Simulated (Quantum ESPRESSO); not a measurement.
A series of runs on CsPbI3 (Pnma, 20 atoms in the cell)

```
CELL_PARAMETERS angstrom
     10.49069     0.00000     0.00000
      0.00000     4.77443     0.00000
      0.00000     0.00000    17.76073
ATOMIC_POSITIONS crystal
  Cs 0.08128 0.75000 0.67212
  Cs 0.91872 0.25000 0.32788
  Cs 0.41872 0.25000 0.17212
  Cs 0.58128 0.75000 0.82788
  Pb 0.16185 0.25000 0.93922
  Pb 0.83815 0.75000 0.06078
  Pb 0.33815 0.75000 0.43922
  Pb 0.66185 0.25000 0.56078
  I  0.33721 0.75000 0.00204
  I  0.66279 0.25000 0.99796
  I  0.16279 0.25000 0.50204
  I  0.83721 0.75000 0.49796
  I  0.02927 0.25000 0.11231
  I  0.97073 0.75000 0.88769
  I  0.47073 0.75000 0.61231
  I  0.52927 0.25000 0.38769
  I  0.29632 0.25000 0.78731
  I  0.70368 0.75000 0.21269
  I  0.20368 0.75000 0.28731
  I  0.79632 0.25000 0.71269
```

Base run A: PBE, GBRV 1.5 ultrasoft (PBE) pseudopotentials in Quantum ESPRESSO, self-consistent single point.

Its settings: ecutwfc = 40 Ry; ecutrho = 200 Ry; occupations = fixed; potentials = {Cs: cs_pbe_v1.uspp.F.UPF, Pb: pb_pbe_v1.uspp.F.UPF, I: i_pbe_v1.uspp.F.UPF}; K_POINTS = automatic 2 3 1 0 0 0; nbnd = 94; conv_thr = 1e-09 Ry; mixing_beta = 0.4.

The starting cell comes from a database of computed structures (which also holds hypothetical and non-ambient phases and stackings), without a prior relaxation at this level. Its lattice was rescaled by a random factor within 2.5 % of one. Spin-orbit coupling is off.

ΔF is the free energy per atom less that of run A. 

```
run               K_POINTS  ΔF (meV/atom)  pressure (GPa)  largest force (eV/Å)  gap on the mesh (eV)  k-points
---  ---------------------  -------------  --------------  --------------------  --------------------  --------
A    automatic 2 3 1 0 0 0           0.00            1.39                 0.226                 2.540         4
B    automatic 1 1 1 0 0 0          466.1            4.45                 0.283                 2.731         1
C    automatic 1 1 1 1 1 1         -437.4           -1.41                 0.424                 3.666         1
D    automatic 1 2 1 0 0 0          -0.73            1.32                 0.203                 2.775         2
E    automatic 1 2 1 1 1 1          -19.6            1.26                 0.298                 3.680         1
F    automatic 2 3 1 1 1 1           -2.0            1.39                 0.230                 3.272         2
G    automatic 2 3 1 0 0 1          -0.39            1.38                 0.228                 2.598         4
```

Run G against A: The free energy is nearly the same (within 1 meV/atom), the pressure hardly changes (1.39 to 1.38 GPa), the largest force hardly changes (0.226 to 0.228 eV/Å) and the gap on the mesh goes from 2.540 to 2.598 eV.

Run E against A: The free energy drops by 19.6 meV/atom, the pressure goes from 1.39 to 1.26 GPa, the largest force goes from 0.226 to 0.298 eV/Å and the gap on the mesh goes from 2.540 to 3.680 eV.

Run D against A: The free energy stays essentially unchanged (within 1 meV/atom), the pressure stays near 1.32 GPa while the yy stress (positive for compression) goes from 1.39 to 1.81 GPa, the largest force goes from 0.226 to 0.203 eV/Å and the gap on the mesh goes from 2.540 to 2.775 eV.
